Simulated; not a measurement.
The reference is InBi (space group P4/nmm, No. 129; a = 4.922 Å, c = 4.860 Å; relaxed with 0.1 eV smearing). Axes: x, y, z lie along a, b, c of the conventional cell.

All numbers come from PBE-D3(BJ), PAW, 420 eV (no spin-orbit coupling), earlier PAW set.

Perturbation: strain tensor (xx, yy, zz, yz, xz, xy) = (−0.32, +0.08, −0.98, −1.00, −0.52, +1.06) %, atoms relaxed at fixed cell.

Q: What happens to the stress?

A: The stress (xx, yy, zz, yz, xz, xy; compression positive) comes out as (0.6, 0.5, 0.5, 0.6, 0.3, -0.5) GPa.

Q: Predict the new largest internal atomic displacement.

A: The largest internal atomic displacement amounts to 0.021 Å.

No phonon test of stability was made.
